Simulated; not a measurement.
Starting structure for F on the 1x1 (0001) surface of hcp Co, ferromagnetic, one in a 3x3 cell, started at the site 'hollow Co-Co-Co'.

```yaml
crystal:
  lattice:
    - [7.47875, 0.00000, 0.00000]
    - [-3.73938, 6.47679, 0.00000]
    - [0.00000, 0.00000, 25.50000]
  atoms:
    - { symbol: Co, position: [0.22222, 0.11111, 0.38286] }
    - { symbol: Co, position: [0.22222, 0.44444, 0.38286] }
    - { symbol: Co, position: [0.22222, 0.77778, 0.38286] }
    - { symbol: Co, position: [0.55556, 0.11111, 0.38286] }
    - { symbol: Co, position: [0.55556, 0.44444, 0.38286] }
    - { symbol: Co, position: [0.55556, 0.77778, 0.38286] }
    - { symbol: Co, position: [0.88889, 0.11111, 0.38286] }
    - { symbol: Co, position: [0.88889, 0.44444, 0.38286] }
    - { symbol: Co, position: [0.88889, 0.77778, 0.38286] }
    - { symbol: Co, position: [0.11111, 0.22222, 0.45946] }
    - { symbol: Co, position: [0.11111, 0.55556, 0.45946] }
    - { symbol: Co, position: [0.11111, 0.88889, 0.45946] }
    - { symbol: Co, position: [0.44444, 0.22222, 0.45946] }
    - { symbol: Co, position: [0.44444, 0.55556, 0.45946] }
    - { symbol: Co, position: [0.44444, 0.88889, 0.45946] }
    - { symbol: Co, position: [0.77778, 0.22222, 0.45946] }
    - { symbol: Co, position: [0.77778, 0.55556, 0.45946] }
    - { symbol: Co, position: [0.77778, 0.88889, 0.45946] }
    - { symbol: Co, position: [0.22222, 0.11111, 0.54054] }
    - { symbol: Co, position: [0.22222, 0.44444, 0.54054] }
    - { symbol: Co, position: [0.22222, 0.77778, 0.54054] }
    - { symbol: Co, position: [0.55556, 0.11111, 0.54054] }
    - { symbol: Co, position: [0.55556, 0.44444, 0.54054] }
    - { symbol: Co, position: [0.55556, 0.77778, 0.54054] }
    - { symbol: Co, position: [0.88889, 0.11111, 0.54054] }
    - { symbol: Co, position: [0.88889, 0.44444, 0.54054] }
    - { symbol: Co, position: [0.88889, 0.77778, 0.54054] }
    - { symbol: Co, position: [0.11111, 0.22222, 0.61714] }
    - { symbol: Co, position: [0.11111, 0.55556, 0.61714] }
    - { symbol: Co, position: [0.11111, 0.88889, 0.61714] }
    - { symbol: Co, position: [0.44444, 0.22222, 0.61714] }
    - { symbol: Co, position: [0.44444, 0.55556, 0.61714] }
    - { symbol: Co, position: [0.44444, 0.88889, 0.61714] }
    - { symbol: Co, position: [0.77778, 0.22222, 0.61714] }
    - { symbol: Co, position: [0.77778, 0.55556, 0.61714] }
    - { symbol: Co, position: [0.77778, 0.88889, 0.61714] }
    - { symbol: F, position: [0.00000, 0.33333, 0.66420] }
```

Computed with PBE (plane waves to 420 eV, PAW).

Set-up: 37 atoms, 6.0 Å thick at the start under the adsorbate (thin: gaps and levels are the slab's own); mesh 5x5x1; 0.1 eV smearing; dipole correction on; 18 atoms held, the rest relaxed; symmetry of the start imposed; spin-polarised, no spin-orbit, no U, no dispersion correction. Held atoms (counted from 1): 1, 2, 3, 4, 5, 6, 7, 8, 9, 10, 11, 12, 13, 14, 15, 16, 17, 18.

Problem. Which atoms move most when this structure relaxes, how far, and what energy is gained?

Solution. the energy falls by 0.56 eV. The run ends with a moment of 61.3 μB a cell. At the end it is bonded to 3 Co. In PBE this state lies 0.07 eV over the lowest of the starts that converged ('hollow Co-Co-Co over Co at depth 2.0 Å'). Moves over a fifth of the largest (Å, atoms counted from 1):

```csv
atom,Δx,Δy,Δz
F37,0.00,0.00,0.33
Co28,0.03,-0.02,0.06
Co29,0.00,0.03,0.06
Co34,-0.03,-0.02,0.06
```

Path of the relaxation:

| step | E − E_final (eV) | largest force component (eV/Å) |
|---|---|---|
| 1 | 0.559 | 3.695 |
| 2 | 0.263 | 2.396 |
| 3 | 0.016 | 0.396 |
| 4 | 0.001 | 0.058 |
| 5 | 0.000 | 0.004 |
